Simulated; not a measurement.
**K: response to strain**

The parent structure is K in the bcc (W type) structure (space group Im-3m, No. 229; a = 5.215 Å; relaxed with 0.1 eV smearing). Axes: x, y, z lie along the cube axes.

Strains are applied to the cell and any free atomic positions relax; under biaxial strain the out-of-plane vector relaxes too.

Level of theory: PBEsol, PAW, 420 eV (spin-orbit coupling left out).

```json
[
 {"biaxial strain, plane normal [111], relaxed out of plane (%)": "-2.5", "out-of-plane strain (%)": "1.51"},
 {"biaxial strain, plane normal [111], relaxed out of plane (%)": "-2.08", "out-of-plane strain (%)": "1.25"},
 {"biaxial strain, plane normal [111], relaxed out of plane (%)": "-1.67", "out-of-plane strain (%)": "?"},
 {"biaxial strain, plane normal [111], relaxed out of plane (%)": "-1.25", "out-of-plane strain (%)": "0.77"},
 {"biaxial strain, plane normal [111], relaxed out of plane (%)": "-0.83", "out-of-plane strain (%)": "0.42"},
 {"biaxial strain, plane normal [111], relaxed out of plane (%)": "-0.42", "out-of-plane strain (%)": "0.21"},
 {"biaxial strain, plane normal [111], relaxed out of plane (%)": "0", "out-of-plane strain (%)": "0.00"}
]
```

Question: Fit ε⊥ = −νε + γε² (strains in %) to the rows shown and predict the withheld row.

Answer: Least squares on the printed values gives ν = 0.54 (the biaxial Poisson response) and γ = 0.027 (largest residual 0.05 %); this predicts 0.98 %, and the run gives 1.01 %, 0.03 higher.

No phonon test of stability was made.
